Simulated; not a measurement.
Start of a relaxation of rock-salt TiN (1 1 1) on alpha quartz (0 0 1) (film strained to the substrate, faces as cut), prepared with a machine-learned potential:

```
CELL_PARAMETERS angstrom
      5.02113     0.00000     0.04403
     -2.51056     4.34842    -0.05902
      2.54477    -0.59910    27.17229
ATOMIC_POSITIONS crystal
  Si 0.04921 0.48611 0.03424
  Si 0.44791 0.55171 0.17541
  Si 0.45233 0.02616 0.10624
  O  0.52345 0.86132 0.14831
  O  0.75575 0.18640 0.06718
  O  0.37413 0.28107 0.13345
  O  0.15278 0.77993 0.07694
  Si 0.89397 0.52217 0.24364
  Si 0.36899 0.58997 0.38024
  Si 0.34593 0.05133 0.31226
  O  0.15269 0.44812 0.21524
  O  0.44419 0.89253 0.35098
  O  0.62612 0.21141 0.26959
  O  0.75149 0.62534 0.20254
  O  0.26324 0.29908 0.34105
  O  0.04284 0.79639 0.28486
  Si 0.83798 0.60088 0.44844
  Si 0.25059 0.64640 0.58884
  Si 0.27736 0.12693 0.51660
  O  0.10025 0.52041 0.42417
  O  0.33214 0.91872 0.55190
  O  0.58627 0.30932 0.48038
  O  0.68055 0.65876 0.40426
  O  0.20569 0.36358 0.55095
  O  0.98589 0.90932 0.48388
  N  0.92985 0.51712 0.63160
  N  0.53343 0.80682 0.63168
  N  0.22659 0.16522 0.64469
  N  0.85071 0.85051 0.72650
  N  0.53022 0.18921 0.72647
  N  0.18942 0.51427 0.72666
  N  0.81431 0.20448 0.82038
  N  0.48083 0.53773 0.82049
  N  0.14750 0.87211 0.82052
  N  0.77350 0.55798 0.91564
  N  0.43466 0.88914 0.91568
  N  0.10248 0.22112 0.91566
  Ti 0.86967 0.16668 0.67209
  Ti 0.55803 0.51025 0.67299
  Ti 0.21039 0.84373 0.68202
  Ti 0.83600 0.52790 0.77237
  Ti 0.50296 0.86130 0.77239
  Ti 0.16958 0.19675 0.77197
  Ti 0.79291 0.88075 0.86667
  Ti 0.45991 0.21392 0.86666
  Ti 0.12650 0.54713 0.86656
  Ti 0.75160 0.23374 0.95807
  Ti 0.41557 0.56316 0.95769
  Ti 0.08434 0.89675 0.95835
```

Level of theory: PBE (plane waves to 420 eV, PAW). Spin–orbit coupling is left out; the runs are not spin-polarised. Its k-point mesh 6×6×1, Fermi–Dirac width 0.05 eV.

Held fixed: cell quantities a, b, gamma; free forces relaxed under 0.04 eV/Å.

What does it relax into, and how much energy is released?

The energy falls by 0.671 eV, and the end has space group P1.

```
CELL_PARAMETERS angstrom
      5.02088     0.00014     0.06668
     -2.51068     4.34849    -0.04866
      2.67061    -0.46712    26.78098
ATOMIC_POSITIONS crystal
  Si 0.03012 0.53579 0.03472
  Si 0.49189 0.60125 0.17262
  Si 0.45978 0.05370 0.10469
  O  0.57970 0.91438 0.14403
  O  0.72051 0.20695 0.05697
  O  0.39301 0.31621 0.13192
  O  0.14237 0.76796 0.08435
  Si 0.93255 0.56989 0.24178
  Si 0.38452 0.63307 0.37929
  Si 0.37277 0.10105 0.31056
  O  0.20426 0.50853 0.21490
  O  0.46106 0.94536 0.35201
  O  0.66324 0.25584 0.26805
  O  0.79550 0.66850 0.19885
  O  0.29388 0.35758 0.33711
  O  0.06962 0.84491 0.28356
  Si 0.83019 0.60591 0.44833
  Si 0.25580 0.64329 0.59056
  Si 0.27454 0.12012 0.51723
  O  0.09951 0.53794 0.42216
  O  0.33709 0.91748 0.55300
  O  0.57084 0.29468 0.47651
  O  0.68844 0.69397 0.40476
  O  0.21796 0.36966 0.55079
  O  0.97033 0.89584 0.48760
  N  0.92502 0.49885 0.63433
  N  0.53890 0.79756 0.63425
  N  0.22659 0.14710 0.64311
  N  0.84195 0.82606 0.72684
  N  0.52277 0.16539 0.72680
  N  0.18158 0.48996 0.72738
  N  0.79664 0.17211 0.82159
  N  0.46532 0.50674 0.82144
  N  0.13145 0.83955 0.82099
  N  0.75145 0.51701 0.91535
  N  0.41193 0.85110 0.91595
  N  0.07834 0.18809 0.91547
  Ti 0.87608 0.15034 0.67208
  Ti 0.54430 0.48420 0.67365
  Ti 0.20377 0.83184 0.68564
  Ti 0.81771 0.49180 0.77325
  Ti 0.49852 0.83463 0.77315
  Ti 0.15551 0.17066 0.77397
  Ti 0.77072 0.84742 0.86897
  Ti 0.44066 0.17937 0.86892
  Ti 0.10363 0.50939 0.86822
  Ti 0.71992 0.18942 0.96197
  Ti 0.39264 0.52461 0.95784
  Ti 0.05781 0.85805 0.95789
```
